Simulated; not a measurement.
**Response to strain in KI**

The parent structure is KI in the rock salt structure (space group Fm-3m, No. 225; a = 7.182 Å).

Strains are applied to the cell and any free atomic positions relax.

Computed with Kohn–Sham DFT with the PBE functional, run with PAW and 420 eV plane waves, no spin-orbit coupling.

```
isotropic strain (%)  band gap (eV)
--------------------  -------------
-3                             4.07
-2                                ?
-1.5                           3.96
-1                             3.92
-0.5                           3.89
0                              3.86
0.5                            3.82
2.5                            3.70
3                              3.67
```

Fit E_g = E₀ + Dε (ε in %) to the rows shown and predict the withheld row.

Least squares on the printed values gives E₀ = 3.86 eV, D = -65.9 meV per % of strain (largest residual 0.01 eV); this predicts 3.99 eV, and the run gives 3.99 eV, in agreement.

Spin-orbit coupling, missing from the scalar runs, can matter with I. Stability against distortions was not tested.
